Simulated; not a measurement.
System: MgO2H2 (P-3m1, No. 164). Method: RPBE (PAW).

Run with plane-wave cutoff 520 eV, 12×12×8 k mesh (along the axes of the cell as run), Fermi–Dirac smearing 0.01 eV, scalar-relativistic PAW data made under PBE.

The cell is scaled about its equilibrium volume:

Shape and atoms are relaxed at each volume.

```tsv
V (Å³/atom)	P (GPa)	direct gap at Γ (eV)	c (Å)	a (Å)
10.435	0.09	3.560	5.762	3.233
10.652	0.04	3.488	5.880	3.234
10.870	0.00	3.422	5.998	3.235
11.087	-0.02	3.358	6.117	3.235
11.304	-0.05	3.297	6.236	3.235
```

A straight line through the gaps at Γ against ln V gives a volume deformation potential dE_g(Γ)/d ln V of -3.3 eV: the gap at Γ widens under compression.

Note: the cell is over a tenth larger than the published one: the level's own overestimate first of all, though another phase or state, or a fault of the published cell, is possible; the bulk modulus comes from volumes at which shape and atoms were relaxed.
